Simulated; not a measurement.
The reference is BeTe in the zinc blende structure (space group F-43m, No. 216; a = 5.664 Å). Axes: x, y, z lie along the cube axes.

Calculations: DFT with PBE, PAW potentials and a 420 eV plane-wave cutoff, no spin-orbit coupling.

Strains are applied to the cell and any free atomic positions relax; under biaxial strain the out-of-plane vector relaxes too.

One change was made to it. Results:

The valence-band top at Γ (three highest levels, from the VBM) goes from 0.00, 0.00, 0.00 eV to 0.00, 0.00, -0.27 eV; the band gap drops by 0.28 eV, from 2.03 eV to 1.75 eV.

Q: Which of these changes matches the shifts?
A) biaxial strain −2.63 %, plane normal [001], relaxed out of plane
B) biaxial strain −0.36 %, plane normal [001], relaxed out of plane
C) uniaxial strain ε_zz = +2.83 %

A: A, biaxial strain −2.63 %, plane normal [001], relaxed out of plane. For comparison, the band gap in the other runs: biaxial strain −0.36 %, plane normal [001], relaxed out of plane gives 1.99 eV; uniaxial strain ε_zz = +2.83 % gives 1.98 eV.

With Te present, leaving out spin-orbit coupling can change the band edges. Stability against distortions was not tested.
